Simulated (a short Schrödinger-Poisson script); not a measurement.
# Symmetric double-gate stack, ZrO2 on p-type Si(100)

System: symmetric double-gate stack, ZrO2 on p-type Si(100), at 77 K.

```
layer  material  thickness (nm)  Na (cm⁻³)
-----  --------  --------------  ---------
1          ZrO2            12.1          -
2            Si               5       1e17
3          ZrO2            12.1          -
```

Constants are typed, rounded textbook-type inputs, not results; the design itself was drawn at random and stands for no fabricated device. ZrO2: permittivity 25, conduction-band edge (eV) 1.45, gap (eV) 5.7, electron mass (mₑ) 0.3. Si: permittivity 11.7, conduction-band edge (eV) 0, gap (eV) 1.124, Nv at 300 K (cm⁻³) 3.1e19.

Channel valleys (confinement mass, in-plane density-of-states mass, number): Δ2 0.916, 0.19, 2; Δ4 0.19, 0.417, 4. At the gates, both at one voltage, the conduction-band edge of layer 1 lies 1.76 eV − eVg above the Fermi level of the channel. Gaps are held at their typed values at every temperature. Mesh 0.03 nm at interfaces.

From a short Schrödinger-Poisson script (our own, NumPy): 1D Poisson equation in equilibrium, electrons quantum, Hartree (BenDaniel-Duke, 12 states a valley, the channel's in-plane mass for all, wave functions ending at the dielectric), parabolic valleys, classical holes, full ionisation, no traps, pinning or gate leakage.

```tsv
Vg (V)	electrons (cm⁻²)	C (μF/cm²)	Δ2 E0 (meV)	Δ2 E1 (meV)	Δ4 E0 (meV)	Δ4 E1 (meV)
0.3	1.19e10	0.278	29.7	78.8	92.4	329.8
0.4	1.20e12	2.50	-5.0	41.3	57.8	292.3
0.5	2.81e12	2.63	-17.1	25.7	46.0	276.8
0.6	4.48e12	2.72	-27.0	12.4	36.4	263.9
0.7	6.21e12	2.83	-34.9	1.7	29.0	253.6
0.8	8.00e12	2.90	-40.8	-6.7	23.7	245.7
0.9	9.83e12	2.94	-45.8	-13.8	19.4	239.1
1	1.17e13	2.96	-50.2	-20.4	15.7	233.1
1.1	1.35e13	2.98	-54.4	-26.5	12.4	227.7
1.2	1.54e13	3.00	-58.3	-32.3	9.5	222.6
1.3	1.73e13	3.01	-62.0	-37.8	6.8	218.0
1.4	1.92e13	3.03	-65.5	-43.1	4.5	213.6
1.5	2.10e13	3.04	-69.0	-48.1	2.4	209.5
1.6	2.29e13	3.05	-72.3	-53.0	0.4	-
1.7	2.49e13	3.06	-75.6	-57.7	-1.3	-
1.8	2.68e13	3.07	-78.8	-62.3	-	-
```

Gate voltages with under 1e6 electrons/cm² are left out.

Subbands count from the Fermi level; a dash marks a level above the dielectric's band edge. The capacitance is that of both gates.
